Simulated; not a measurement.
## What tensor shear ε_xy = +1.71 % does to Sr

The reference is Sr in the fcc (Cu type) structure (space group Fm-3m, No. 225; a = 6.029 Å). Axes: x, y, z lie along the cube axes.

Modification: a pure shear with ε_xy = ε_yx = 0.0171, atoms relaxed at fixed cell.

The values are results of an electronic-structure code, PBE, PAW, cutoff 420 eV, no SOC, not measurements. Settings: 13×13×13 k-points, 0.05 eV Fermi–Dirac smearing.

The volume per atom hardly moves (54.78 Å³ against 54.77 Å³) and the space group becomes Immm (No. 71) (base: Fm-3m (No. 225)). The shortest interatomic distance shrinks by 7.3 pm (426.3 pm → 419.0 pm) and the energy increases by 2.0 meV/atom. The pressure (mean of the normal stresses, compression positive) remains 0.0 GPa and the band gap stays zero. The stress (xx, yy, zz, yz, xz, xy; compression positive) comes out as (0.0, 0.0, 0.0, 0.0, 0.0, -0.3) GPa (rough).

Without a gap, meshes like the base's 13×13×13 leave anisotropic stresses uncertain by several tenths of a GPa, and small strain energies with them. The cells carry an imposed strain or load. Whether these cells are dynamically stable was not tested.
